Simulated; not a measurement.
Data:

Host crystal: rutile SnO2, with a band gap (PBE, scalar-relativistic without spin-orbit coupling).

End structure of O2 on the 1x1 (110) surface of rutile SnO2 (cut with top plane O), one in a 2x1 cell, started at the site 'over O at depth 1.3 Å':

```xyz
50
Lattice="6.4768 0.0000 0.0000 0.0000 6.8270 0.0000 0.0000 0.0000 32.0000" Properties=species:S:1:pos:R:3 pbc="T T T"
O      0.0000     0.0000     9.4611
O      3.2384     0.0000     9.4611
O      1.6192     4.6767    10.7328
O      4.8576     4.6767    10.7328
O      1.6192     2.1503    10.7328
O      4.8576     2.1503    10.7328
Sn     0.0000     3.4135    11.0418
Sn     3.2384     3.4135    11.0418
Sn     1.6192     0.0000    10.6447
Sn     4.8576     0.0000    10.6447
O      0.0000     0.0000    12.1129
O      3.2384     0.0000    12.1129
O      0.0000     3.4135    13.0587
O      3.2384     3.4135    13.0587
O      1.6192     1.3332    14.2737
O      4.8576     1.3332    14.2737
O      1.6192     5.4938    14.2737
O      4.8576     5.4938    14.2737
Sn     0.0000     0.0000    14.1647
Sn     3.2384     0.0000    14.1647
Sn     1.6192     3.4135    14.4218
Sn     4.8576     3.4135    14.4218
O      0.0001     3.4134    15.6949
O      3.2385     3.4135    15.6947
O      0.0001     0.0001    16.2763
O      3.2387     0.0000    16.2757
O      1.6191     4.7474    17.6988
O      4.8583     4.7475    17.6987
O      1.6191     2.0797    17.6988
O      4.8582     2.0796    17.6988
Sn     0.0002     3.4134    17.8055
Sn     3.2387     3.4135    17.8040
Sn     1.6178     0.0000    17.5516
Sn     4.8594    -0.0001    17.5520
O      0.0007     0.0001    18.9095
O      3.2384     0.0000    18.8970
O      0.0006     3.4139    19.8479
O      3.2393     3.4141    19.8456
O      1.6249     1.2660    21.2029
O      4.8534     1.2664    21.2000
O      1.6249     5.5613    21.2042
O      4.8534     5.5606    21.2004
Sn     0.0000     0.0000    20.9247
Sn     3.2394     0.0000    20.9007
Sn     1.6218     3.4134    21.2972
Sn     4.8580     3.4135    21.3009
O      0.0028     3.4130    22.4887
O      3.2388     3.4133    22.4895
O     -0.0412     0.0027    23.7169
O      0.9800     0.0302    24.3751
```

Slab: 50 atoms, 13.1 Å thick at the start under the adsorbate; k 3x3x1, smearing 0.01 eV, dipole-corrected; 22 atoms held, the rest relaxed; no symmetry held; spin-polarised from one start with parallel moments (other orders not tried), ending with about 2.0 μB a cell; orders that need a larger cell were not tried, no spin-orbit, no U. At the end no host atom lies within bonding distance. In D3-corrected PBE it is, or lies within 0.03 eV of, the lowest of the starts that converged.

A negative adsorption energy means that the adsorbate is more stable on the surface than in its reference.

Problem. What change of the step from the bottom to the top vacuum level, against the clean slab does PBE with D3(BJ) dispersion give?

Solution. -0.50 eV

Problem. Give the adsorption energy against O2(g) at the level PBE with D3(BJ) dispersion.

Solution. -0.21 eV
